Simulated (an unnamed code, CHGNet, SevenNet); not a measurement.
HgF (I4/mmm, No. 139; cell taken from a computed entry): properties by level of theory

| level (code) | equilibrium lattice constant a (Å) | c axis length (Å) |
|---|---|---|
| CHGNet 0.3.0 | 3.854 | 10.732 |
| SevenNet-0 | 3.854 | 10.878 |
| SevenNet-l3i5 | 3.818 | 11.057 |
| PBE-D3(BJ) (unnamed code) | 3.752 | 10.940 |
| r²SCAN+rVV10 (unnamed code) | 3.594 | 11.013 |

Caveats: the relaxation could not lower the start's symmetry, so the cell can be a saddle point above a distorted one (CHGNet 0.3.0, SevenNet-0, SevenNet-l3i5, PBE-D3(BJ)). The unnamed code's density-functional and Hartree–Fock values are scalar-relativistic unless marked +SOC, with PAW data made under PBE.

Computed values are for the static lattice.

The unnamed code is a quantum-chemistry and plane-wave program.
